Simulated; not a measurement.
# BAs tubes

Computed with PBE (plane waves to 420 eV, PAW). Each body is periodic along its axis alone, with about 11 Å of vacuum beside it. Hypothetical models, rolled from the flat sheet. Atoms and the length of the repeat along the axis are relaxed. Each keeps the symmetry and the number of atoms per repeat of its start, and lower forms weren't sought. No spin–orbit coupling.

```
body   diameter (Å)  x = 1/diameter²  energy over the flat sheet (meV/atom)
-----  ------------  ---------------  -------------------------------------
(6,0)          6.60           0.0230                                     88
(8,0)          8.72           0.0132                                     53
(5,5)          9.41           0.0113                                     45
(7,7)         13.13           0.0058                               withheld
```

Q: Fit a straight line in x to the 3 rows given and predict the withheld one.

A: Bending a plate to a radius R costs an energy that goes as 1/R². Least squares through the means (x̄ = 0.0158, ȳ = 62.0) gives y = +4 + 3640 x, which misses the given rows by 1 meV/atom at most. At x = 0.0058 it predicts 25 meV/atom, outside the fitted range. The calculation gives 24 meV/atom, so the line is off by +1 meV/atom.
